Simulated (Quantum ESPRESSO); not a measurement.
Quantum ESPRESSO run on GeO2 (P4_2/mnm, 6 atoms in the cell): dielectric-response calculation.

Method: PBE, PseudoDojo standard norm-conserving (PBE) pseudopotentials (plane waves; Quantum ESPRESSO).

```
GeO2
1.0
    4.41418     0.00000     0.00000
    0.00000     4.41418     0.00000
    0.00000     0.00000     2.87766
Ge O
2 4
Direct
  0.50000   0.50000   0.50000
  0.00000   0.00000   0.00000
  0.69423   0.69423   0.00000
  0.30577   0.30577   0.00000
  0.80577   0.19423   0.50000
  0.19423   0.80577   0.50000
```

Reference input (self-consistent single point, DFT, PBE, plane waves, PseudoDojo standard norm-conserving (PBE) pseudopotentials): ecutwfc = 85 Ry; occupations = fixed; potentials = {Ge: Ge.upf, O: O.upf}; K_POINTS = automatic 5 5 8 0 0 0; nbnd = 34; conv_thr = 1e-10 Ry. This run's input differs from it in these lines:

```diff
@@ -30,3 +30,3 @@
 K_POINTS automatic
-5 5 8  0 0 0
+4 4 5  0 0 0
 CELL_PARAMETERS angstrom
```

Step 2 (ph.x):

```fortran
phonons at the zone centre
&inputph
   prefix = 'run'
   outdir = './work'
   tr2_ph = 1.0d-14
   trans = .false.
   epsil = .true.
   zeu = .true.
/
0.0 0.0 0.0
```

The program printed (abridged):

Output of step 1:

```
     Self-consistent Calculation

     iteration #  1     ecut=    85.00 Ry     beta= 0.70

     total energy              =    -489.07643899 Ry
     estimated scf accuracy    <       1.30228881 Ry

     iteration #  2     ecut=    85.00 Ry     beta= 0.70

     total energy              =    -489.47293997 Ry
     estimated scf accuracy    <       0.87219067 Ry

     iteration #  3     ecut=    85.00 Ry     beta= 0.70

     total energy              =    -489.63700051 Ry
     estimated scf accuracy    <       0.00428726 Ry

   [... 5 blocks of this kind left out ...]

     iteration #  9     ecut=    85.00 Ry     beta= 0.70

     total energy              =    -489.63854775 Ry
     estimated scf accuracy    <          7.1E-10 Ry

     iteration # 10     ecut=    85.00 Ry     beta= 0.70
     End of self-consistent calculation

     highest occupied, lowest unoccupied level (ev):    11.0944   12.8205

!    total energy              =    -489.63854775 Ry
     estimated scf accuracy    <          8.3E-12 Ry

     convergence has been achieved in  10 iterations

     Forces acting on atoms (cartesian axes, Ry/au):

     atom    1 type  1   force =     0.00000000    0.00000000    0.00000000
     atom    2 type  1   force =     0.00000000    0.00000000    0.00000000
     atom    3 type  2   force =     0.00033611    0.00033611   -0.00000000
     atom    4 type  2   force =    -0.00033611   -0.00033611   -0.00000000
     atom    5 type  2   force =    -0.00033611    0.00033611   -0.00000000
     atom    6 type  2   force =     0.00033611   -0.00033611   -0.00000000

     Total force =     0.000951     Total SCF correction =     0.000000

          total   stress  (Ry/bohr**3)                   (kbar)     P=       90.55
   0.00057883   0.00000000   0.00000000           85.15        0.00        0.00
   0.00000000   0.00057883   0.00000000            0.00       85.15        0.00
   0.00000000   0.00000000   0.00068904            0.00        0.00      101.36

   JOB DONE.
```

Output of step 2:

```
     Reading xml data from directory:

     ./work/run.save/

     G-vector sticks info
     --------------------
     sticks:   dense  smooth     PW     G-vecs:    dense   smooth      PW
     Sum        1885    1885    553                40011    40011    6257

     Reading collected, re-writing distributed wavefunctions in ./work/

     Number and degeneracy of irreps per q-point
       N         xq(1)         xq(2)         xq(3)   N irreps
       1   0.000000000   0.000000000   0.000000000      13
        1   1   1   1   2   1   1   1   1   2   2   2   2

     Calculation of q =    0.0000000   0.0000000   0.0000000

     phonons at the zone centre

     bravais-lattice index     =            0
     lattice parameter (alat)  =       8.3416  a.u.
     unit-cell volume          =     378.3879 (a.u.)^3
     number of atoms/cell      =            6
     number of atomic types    =            2
     kinetic-energy cut-off    =      85.0000  Ry
     charge density cut-off    =     340.0000  Ry
     convergence threshold     =      1.0E-14
     beta                      =       0.7000
     number of iterations used =            4
     Exchange-correlation= PBE
   [... lines left out ...]

     Atomic displacements:
     There are   13 irreducible representations

     Representation     1      1 modes -  To be done

     Representation     2      1 modes -  To be done

     Representation     3      1 modes -  To be done

     Representation     4      1 modes -  To be done

     Representation     5      2 modes -  To be done

     Representation     6      1 modes -  To be done

     Representation     7      1 modes -  To be done

     Representation     8      1 modes -  To be done

     Representation     9      1 modes -  To be done

     Representation    10      2 modes -  To be done

     Representation    11      2 modes -  To be done

     Representation    12      2 modes -  To be done

     Representation    13      2 modes -  To be done
     Electric Fields Calculation

      iter #   1   av.it.:   7.1
      thresh= 1.000E-02 alpha_mix =  0.700 |ddv_scf|^2 =  4.314E-08

      iter #   2   av.it.:  13.7
      thresh= 2.077E-05 alpha_mix =  0.700 |ddv_scf|^2 =  5.004E-08

   [... 5 blocks of this kind left out ...]

      iter #   8   av.it.:  13.5
      thresh= 1.284E-08 alpha_mix =  0.700 |ddv_scf|^2 =  2.511E-16

     End of electric fields calculation
          Dielectric constant in cartesian axis

          (       4.376403152       0.000000000       0.000000000 )
          (       0.000000000       4.376403152       0.000000000 )
          (       0.000000000       0.000000000       4.704859947 )

          Effective charges (d Force / dE) in cartesian axis without acoustic sum rule applied (asr)

           atom    1  Ge    Mean Z*:        4.26311
      Ex  (        4.15843       -0.61465        0.00000 )
      Ey  (       -0.61465        4.15843        0.00000 )
      Ez  (        0.00000        0.00000        4.47247 )
           atom    2  Ge    Mean Z*:        4.26311
      Ex  (        4.15843        0.61465        0.00000 )
      Ey  (        0.61465        4.15843        0.00000 )
      Ez  (        0.00000        0.00000        4.47247 )
           atom    3  O     Mean Z*:       -2.14191
      Ex  (       -2.08312       -0.76309        0.00000 )
      Ey  (       -0.76309       -2.08312        0.00000 )
      Ez  (        0.00000        0.00000       -2.25948 )
           atom    4  O     Mean Z*:       -2.14191
      Ex  (       -2.08312       -0.76309        0.00000 )
      Ey  (       -0.76309       -2.08312        0.00000 )
      Ez  (        0.00000        0.00000       -2.25948 )
   [... lines left out ...]
      E*x (       -2.08052       -0.76309        0.00000 )
      E*y (       -0.76309       -2.08052        0.00000 )
      E*z (        0.00000        0.00000       -2.24399 )
           atom    4  O     Mean Z*:       -2.13501
      E*x (       -2.08052       -0.76309        0.00000 )
      E*y (       -0.76309       -2.08052        0.00000 )
      E*z (        0.00000        0.00000       -2.24399 )
           atom    5  O     Mean Z*:       -2.13501
      E*x (       -2.08052        0.76309        0.00000 )
      E*y (        0.76309       -2.08052        0.00000 )
      E*z (        0.00000        0.00000       -2.24399 )
           atom    6  O     Mean Z*:       -2.13501
      E*x (       -2.08052        0.76309        0.00000 )
      E*y (        0.76309       -2.08052        0.00000 )
      E*z (        0.00000        0.00000       -2.24399 )
   JOB DONE.
```

The run converged in 10 iterations. 

Summary of the result:
```
Property                                                                                                                                 Value
----------------------------------------------------------------------------------------  ----------------------------------------------------
Free energy E − TS                                                                                                               -6661.8718 eV
Top of the valence band (on the code's own zero)                                                                                      11.09 eV
Gap on the k-point mesh                                                                                                                1.73 eV
Pressure                                                                                                                              9.06 GPa
Largest force (vector length)                                                                                                       0.012 eV/Å
ε∞ at this k-point mesh, which may be far from converged in small-gap cells (xx, yy, zz)                                      4.38, 4.38, 4.70
Born charges at this mesh (mean of the diagonal, e)                                       Ge 4.27, Ge 4.27, O -2.14, O -2.14, O -2.14, O -2.14
```

The starting cell comes from a database of computed structures (which also holds hypothetical and non-ambient phases and stackings), without a prior relaxation at this level. Its lattice was rescaled by a random factor within 2.5 % of one. With a pressure of about 9 GPa the cell is away from its equilibrium volume at this level.
